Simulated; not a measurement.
Start of a relaxation of La(Sc,Lu)O3 alloy cell La2LuScO6 (GdFeO3-type perovskite start), prepared with a machine-learned potential:

```xyz
20
Lattice="-0.0007 0.0000 5.7753 5.9290 0.0000 -0.0007 0.0000 8.2767 0.0000" Properties=species:S:1:pos:R:3 pbc="T T T"
La     3.2235     2.0692     0.0832
La     2.7048     6.2076     5.6914
La     5.6362     6.2076     2.9604
La     0.2921     2.0692     2.8142
Lu     0.0001     0.0000     0.0000
Sc     2.9642     0.0000     2.8873
Sc     2.9642     4.1384     2.8873
Lu     0.0001     4.1383     0.0000
O      1.8076     3.6400     1.1711
O      4.1206     4.6367     4.6036
O      1.2060     4.6291     3.9940
O      4.7222     3.6476     1.7806
O      4.7222     0.4908     1.7806
O      1.2060     7.7860     3.9940
O      4.1206     7.7784     4.6036
O      1.8076     0.4984     1.1711
O      5.6429     2.0692     5.1230
O      0.2852     6.2076     0.6516
O      3.2355     6.2076     2.2495
O      2.6928     2.0692     3.5251
```

The numbers are results of PBE (plane waves to 420 eV, PAW), not measurements. No spin–orbit coupling. Its k-point mesh 4×4×3, Fermi–Dirac width 0.01 eV.

Held fixed: nothing of the cell; free forces relaxed under 0.03 eV/Å.

Q: What does it relax into, and how much energy is released?

A: The energy falls by 0.021 eV, and the end has space group P2_1/m, which the start had and the run cannot lower.

```xyz
20
Lattice="-0.0037 0.0000 5.7678 5.9424 0.0000 -0.0038 0.0000 8.3124 0.0000" Properties=species:S:1:pos:R:3 pbc="T T T"
La     3.2404     2.0781     0.0903
La     2.6983     6.2343     5.6737
La     5.6308     6.2343     2.9548
La     0.3080     2.0781     2.8090
Lu     0.0000     0.0000     0.0000
Sc     2.9693     0.0000     2.8821
Sc     2.9693     4.1562     2.8821
Lu     0.0000     4.1562     0.0000
O      1.8122     3.6465     1.1888
O      4.1264     4.6659     4.5752
O      1.2193     4.6509     3.9941
O      4.7193     3.6615     1.7698
O      4.7193     0.4947     1.7698
O      1.2193     7.8177     3.9941
O      4.1264     7.8027     4.5752
O      1.8122     0.5097     1.1888
O      5.6663     2.0781     5.0977
O      0.2724     6.2343     0.6661
O      3.2296     6.2343     2.2337
O      2.7091     2.0781     3.5304
```
